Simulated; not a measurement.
A calculation on layered BN (P6₃/mmc, No. 194, 4 atoms in the cell; start mp-7991; stacked with N over N and B over hexagon centres, unlike ordinary h-BN, where B sits over N) returned lattice constant a 2.498 Å, lattice parameter c 7.074 Å, equilibrium volume per atom 9.56 Å³/atom.

Problem. Which level of theory produced these numbers?
A) PBE
B) r²SCAN
C) HSE06
D) r²SCAN-D4

Solution. D, r²SCAN-D4

The others give: HSE06 2.495 Å, 8.911 Å, 12.01 Å³/atom; r²SCAN 2.500 Å, 7.432 Å, 10.06 Å³/atom; PBE 2.512 Å, 8.984 Å, 12.28 Å³/atom.

Unless a cell is named, each level is at its own relaxed cell (HSE06 12.01, PBE 12.28, r²SCAN 10.06, r²SCAN-D4 9.56 Å³/atom).

Caveats: the relaxation could not lower the start's symmetry, so the cell can be a saddle point above a distorted one (HSE06, r²SCAN, PBE, r²SCAN-D4). The program's density-functional and Hartree–Fock values are scalar-relativistic unless marked +SOC, with PAW data made under PBE.

A start named mp-… is a Materials Project structure, which need not be a measured phase.
